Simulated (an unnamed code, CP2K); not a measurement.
A CP2K input for a self-consistent single point of CdCo2N2 (P1, 5 atoms in the cell) (DFT PBEsol, GPW, DZVP-MOLOPT-SR-GTH basis, GTH-PBE potentials (GTH_POTENTIALS)):

```
&GLOBAL
  PROJECT calc
  RUN_TYPE ENERGY_FORCE
  PRINT_LEVEL LOW
&END GLOBAL
&FORCE_EVAL
  METHOD Quickstep
  STRESS_TENSOR ANALYTICAL
  &DFT
    BASIS_SET_FILE_NAME BASIS_MOLOPT
    POTENTIAL_FILE_NAME GTH_POTENTIALS
    &QS
      METHOD GPW
      EPS_DEFAULT 1E-10
    &END QS
    &MGRID
      CUTOFF 600
      REL_CUTOFF 40
      NGRIDS 5
    &END MGRID
    &SCF
      SCF_GUESS ATOMIC
      EPS_SCF 1E-7
      MAX_SCF 100
      ADDED_MOS 10
      &DIAGONALIZATION
        ALGORITHM STANDARD
      &END DIAGONALIZATION
      &MIXING
        METHOD BROYDEN_MIXING
        ALPHA 0.3
        NBUFFER 8
        BETA 1
      &END MIXING
      &SMEAR ON
        METHOD FERMI_DIRAC
        ELECTRONIC_TEMPERATURE [K] 1160.45
      &END SMEAR
    &END SCF
    &KPOINTS
      SCHEME MONKHORST-PACK 10 10 3
      GAMMA_CENTERED T
    &END KPOINTS
    &XC
      &XC_FUNCTIONAL
        &PBE
          PARAMETRIZATION PBESOL
        &END PBE
      &END XC_FUNCTIONAL
    &END XC
    &PRINT
      &MO
        EIGENVALUES T
        OCCUPATION_NUMBERS T
        NDIGITS 8
        FILENAME mo
        &EACH
          QS_SCF 0
        &END EACH
        ADD_LAST NUMERIC
      &END MO
      &MULLIKEN OFF
      &END MULLIKEN
    &END PRINT
  &END DFT
  &SUBSYS
    &CELL
      ABC 3.06546100 3.06546056 8.51736013
      ALPHA_BETA_GAMMA 101.21814681 101.21814618 59.97321886
      PERIODIC XYZ
    &END CELL
    &COORD
      SCALED
      Cd       0.51139200     0.47661800     0.50466900
      Co       0.37202600     0.37169500     0.09627700
      Co       0.60883200     0.63362400     0.89202200
      N        0.28838500     0.28371700     0.84533200
      N        0.71936500     0.73434500     0.16169900
    &END COORD
    &KIND Cd
      BASIS_SET DZVP-MOLOPT-SR-GTH-q12
      POTENTIAL GTH-PBE-q12
    &END KIND
    &KIND Co
      BASIS_SET DZVP-MOLOPT-SR-GTH-q17
      POTENTIAL GTH-PBE-q17
    &END KIND
    &KIND N
      BASIS_SET DZVP-MOLOPT-SR-GTH-q5
      POTENTIAL GTH-PBE-q5
    &END KIND
  &END SUBSYS
  &PRINT
    &FORCES ON
    &END FORCES
    &STRESS_TENSOR ON
    &END STRESS_TENSOR
  &END PRINT
&END FORCE_EVAL
```

Q: Write the same calculation as an input for the unnamed code.

A: This is the input that was run; spellings and numerical settings could be chosen otherwise.

Unnamed-code input:
```yaml
crystal:
  lattice:
    - [2.655125, -1.532110, 0.000000]
    - [2.655125, 1.532110, 0.000000]
    - [-1.913092, 0.000000, 8.299729]
  atoms:
    - { symbol: Cd, position_ang: [1.657812, -0.053278, 4.188616] }
    - { symbol: Co, position_ang: [1.790485, -0.000507, 0.799073] }
    - { symbol: Co, position_ang: [1.592356, 0.037984, 7.403541] }
    - { symbol: N, position_ang: [-0.098196, -0.007152, 7.016027] }
    - { symbol: N, position_ang: [3.550437, 0.022951, 1.342058] }
kpoints:
  mp_grid:
    grid: [10, 10, 3]
hamiltonian:
  xc: pbesol
  pseudopotentials:
    paw: { folder: ./paw }
    kind: paw
scf:
  occupations:
    method: fermi_dirac
    width: 0.1
output:
  forces: true
  eigenvalues: true
  stress: true
```

Basis settings and potentials, where a program has them, do not carry over. This input uses DFT, PBEsol, plane waves, PAW files made with PBE.

The starting cell comes from a database of computed structures (which also holds hypothetical and non-ambient phases and stackings), without a prior relaxation at this level. For this run, on top of that: atoms moved at random.
